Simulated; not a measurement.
# Defect calculation: Cl on the Te site in zinc-blende CdTe

Calculation: PBE, PAW (plane waves to 420 eV). Cell: 216 sites, 3×3×3 repeats of a cell of 8 atoms; final energies on a Γ-point mesh. Site at the start: the Te site. Energies of charged states are corrected for periodic images (point charge plus alignment at distant sites). Dielectric constants: PBE linear response of the host. Host gap at this level: 0.58 eV. Finite-size and sampling errors can reach tenths of an eV here. PBE underestimates the host's gap, which shifts levels and can delocalise carriers. Spin–orbit coupling is left out, which matters for these heavy elements. Each state is the lowest found from its start.

Charges with a result: +1, 0. Others weren't obtained, and one of them could lie lower, also by skipping a charge.

| charge | moment (μB) | largest move off a lattice site (Å) | image correction with alignment (eV) |
|---|---|---|---|
| +1 | not spin-polarised | 0.17 | 0.05 |
| 0* | quenched | 0.19 | – |

* At this level the carrier isn't localised at the defect: at charge 0 electrons occupy the conduction band. Such a state is shallow or no state of the defect, and this cell gives it no level.

Starting moments that weren't kept: charge 0 began with 1 μB and ended with 0.0.

No usable result was obtained for charge −1.

Flagged in the runs: zone-centre sampling.
